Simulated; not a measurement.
Start of a relaxation of hexagonal La2O3 strained to silicon (strained as in a stack):

```xyz
5
Lattice="3.8679 0.0000 0.0000 -1.9339 3.3497 0.0000 0.0000 0.0000 6.2446" Properties=species:S:1:pos:R:3 pbc="T T T"
La     0.0000     2.2331     1.5448
La     1.9339     1.1166     4.6999
O      0.0000     0.0000     0.0000
O      0.0000     2.2331     4.0297
O      1.9339     1.1166     2.2149
```

Computed with PBE (plane waves to 420 eV, PAW). Scalar-relativistic, without spin–orbit coupling. Its k-point mesh 8×8×5, Fermi–Dirac width 0.01 eV.

Held fixed: cell quantities a, b, gamma; free forces relaxed under 0.02 eV/Å.

Question: What does it relax into, and how much energy is released?

Answer: The energy falls by only about 0.01 eV, a good part of which comes from resetting the plane-wave basis to the longer cell and not from the relaxation itself. The end has space group P-3m1, which the start had and the run cannot lower.

```xyz
5
Lattice="3.8679 0.0000 0.0000 -1.9339 3.3497 0.0000 0.0000 0.0000 6.3245" Properties=species:S:1:pos:R:3 pbc="T T T"
La     0.0000     2.2331     1.5637
La     1.9339     1.1166     4.7608
O      0.0000     0.0000     0.0000
O      0.0000     2.2331     4.0669
O      1.9339     1.1166     2.2575
```
